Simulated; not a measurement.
**Polytypes of InSb**

Each stacking of close-packed layers was relaxed in full (another structure type may lie lower); h and c name layers with hexagonal and cubic neighbours, and n counts the layers along c. The k-point meshes leave errors of the order of half a meV per atom in these differences.

The numbers are results of PBE (plane waves to 420 eV, PAW), not measurements. Spin–orbit coupling is left out; with elements this heavy it can move edges by tenths of an eV.

```csv
"polytype (h, c layers)",hexagonality (%),space group,a (Å),c/(n a),"E − E(3C), PBE (meV/atom)",PBE gap (eV),HSE06 gap (eV)
8H (hccchccc),25,P6_3mc,4.688,0.8182,[?],–,–
15R (hcchc),40,R3m,4.686,0.8191,+4.4,–,–
8H (hcchhhcc),50,P3m1,4.685,0.8197,+5.4,–,–
4H (hchc),50,P6_3mc,4.686,0.8194,+5.5,–,–
7H (hccchhh),57,P3m1,4.684,0.8202,+6.2,–,–
9R (hch),67,R3m,4.684,0.8202,+7.2,0.00,–
15R (hchhh),80,R3m,4.682,0.8215,+8.6,–,–
```

Problem. Fill in the missing entries.

Solution. 
- 8H (hccchccc), E − E(3C), PBE (meV/atom): +2.8
